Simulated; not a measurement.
BN (I-4m2), PBE, rigid bands run with an electronic-structure code: Condition of this run: uniaxial stress along [001] of -9 GPa (compression positive) (the target of the relaxation). band gap 4.34 eV, N_c = 1.46e19 cm⁻³ and N_v = 4.59e19 cm⁻³ at 300 K, conductivity masses along x (a = (0.00, 1.80, 1.83) Å; b = (1.80, 0.00, 1.83) Å; c = (1.80, 1.80, 0.00) Å) of 0.456 mₑ (electrons) and 0.626 mₑ (holes). Take k_BT = 0.02585 eV.

Task: A film of it is 2 nm thick, with its normal along the direction named. Estimate the confinement energies in an infinite well.

Result: ħ²π²/(2m t²) = 0.376 eV·nm²/(m/mₑ × t²) gives 206 meV for electrons and 150 meV for holes, so the gap would widen to about 4.70 eV. Finite barriers and nonparabolic bands lower this, and with several valleys or bands the heaviest mass along the normal sets the lowest level, not this average.

Task: What thermal injection velocity √(2k_BT/πm) limits a ballistic channel along the direction named?

Result: 7.97e6 cm/s for electrons and 6.80e6 cm/s for holes, a ratio of √(m_h/m_e) = 1.17, for dilute carriers.

Task: Find the intrinsic carrier density and the intrinsic Fermi level.

Result: n_i = √(N_c N_v) exp(−E_g/2k_BT) = 9.0e-18 cm⁻³. The level lies (k_BT/2) ln(N_v/N_c) = 15 meV from mid-gap (positive towards the conduction band). Each 0.1 eV added to the gap lowers n_i by a factor of 6.9.

Rigid, parabolic bands with the computed gap; masses take one relaxation time for all states. Spin-orbit coupling is left out. Geometry: cell and atoms relaxed with PBEsol.
